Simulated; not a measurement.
Start from Cs in the bcc (W type) structure (space group Im-3m, No. 229; a = 6.161 Å; relaxed with 0.1 eV smearing).

Computed with PBE, without spin-orbit coupling.

Before the change:

```
Property    Value
--------  -------
Pressure  0.0 GPa
```

Modification: every lattice vector is stretched by 1.50 %, atoms relaxed at fixed cell.

Task: Estimate the effect on the energy relative to the base and pressure.

Result: The energy goes up by 1.4 meV/atom; the pressure falls from 0.00 GPa to -0.08 GPa (tension), a small change because Cs is very soft.

The cells carry an imposed strain or load. Whether these cells are dynamically stable was not tested. The final runs are not spin-polarised.
